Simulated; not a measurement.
The parent structure is BN (space group P4_2/mnm, No. 136; a = 4.3988 Å, c = 2.5384 Å; a model cell, its experimental status unchecked).

Now apply this change: the cell is scaled by 0.9968 in all directions, atoms relaxed at fixed cell.

Levels (PAW): PBEsol (420 eV, no spin-orbit coupling); r2SCAN (500 eV, no spin-orbit coupling); HSE06 (420 eV, no SOC).

One geometry, relaxed with PBEsol, under each level:

```tsv
level	band gap	lowest conduction level above the VBM at special points	pressure
PBEsol	4.56 eV	A 6.17 eV; Z 6.33 eV; R 6.79 eV; Γ 7.05 eV	3.55 GPa
r2SCAN	5.30 eV	A 6.91 eV; Z 7.11 eV; R 7.52 eV; Γ 7.74 eV	4.37 GPa
HSE06	6.10 eV	A 7.78 eV; Z 7.95 eV; R 8.41 eV; Γ 8.64 eV	–
```

Single points use the geometry relaxed with PBEsol. Their cutoffs differ, which shifts pressures a little. HSE06 gaps are upper bounds (no full band path). The cells carry an imposed strain or load. Whether these cells are dynamically stable was not tested.
